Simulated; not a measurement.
Start of a relaxation of (Hf,Si)O2 alloy cell Hf5O16Si3 (tetragonal zirconia type start), prepared with a machine-learned potential:

```
CELL_PARAMETERS angstrom
      3.68035     3.54618    -0.12693
     -3.72735     3.59116     0.10336
     -0.34640    -0.03284    10.18353
ATOMIC_POSITIONS crystal
  Si 0.42506 0.03389 0.23361
  Hf 0.50648 0.97712 0.72884
  Si 0.86749 0.78325 0.25140
  Hf 0.01097 0.51843 0.75101
  Hf 0.05896 0.00146 0.98378
  Si 0.98647 0.01792 0.50319
  Hf 0.54942 0.48161 0.98839
  Hf 0.50935 0.45163 0.48042
  O  0.17856 0.82885 0.17007
  O  0.31686 0.65519 0.64085
  O  0.73398 0.04421 0.17038
  O  0.71150 0.31297 0.66681
  O  0.04984 0.80415 0.39338
  O  0.28274 0.74074 0.89555
  O  0.82945 0.26160 0.43784
  O  0.80640 0.26534 0.91124
  O  0.31565 0.23990 0.08929
  O  0.25493 0.14347 0.57849
  O  0.77787 0.56841 0.14016
  O  0.81539 0.83178 0.61003
  O  0.34687 0.24517 0.33623
  O  0.27174 0.23132 0.83603
  O  0.57013 0.76982 0.34050
  O  0.78233 0.76333 0.86065
```

Computed with PBE (plane waves to 420 eV, PAW). Scalar-relativistic, without spin–orbit coupling. Its k-point mesh 5×5×2, Fermi–Dirac width 0.01 eV.

Held fixed: nothing of the cell; free forces relaxed under 0.03 eV/Å.

**Question.** What does it relax into, and how much energy is released?

**Answer.** The energy falls by 0.548 eV, and the end has space group P1.

```
CELL_PARAMETERS angstrom
      3.42320     3.77575     0.00911
     -3.48079     3.83734    -0.02680
      0.02903    -0.02517     9.72672
ATOMIC_POSITIONS crystal
  Si 0.45745 0.98689 0.23264
  Hf 0.51821 0.04352 0.74891
  Si 0.88764 0.66883 0.25035
  Hf 0.00712 0.57641 0.72210
  Hf 0.04850 0.10775 0.01924
  Si 0.06340 0.00084 0.49745
  Hf 0.49078 0.53989 0.98699
  Hf 0.48856 0.43021 0.47687
  O  0.27351 0.79913 0.13465
  O  0.29931 0.77139 0.59577
  O  0.77977 0.95163 0.16958
  O  0.66733 0.38921 0.66288
  O  0.07687 0.70156 0.38319
  O  0.23366 0.84893 0.87033
  O  0.82439 0.20621 0.42032
  O  0.71751 0.21096 0.90943
  O  0.36544 0.24956 0.12992
  O  0.19972 0.24632 0.60743
  O  0.86692 0.46375 0.12264
  O  0.82897 0.89394 0.61758
  O  0.31789 0.11644 0.37665
  O  0.22625 0.35074 0.87310
  O  0.58920 0.69078 0.32678
  O  0.73006 0.72667 0.86336
```
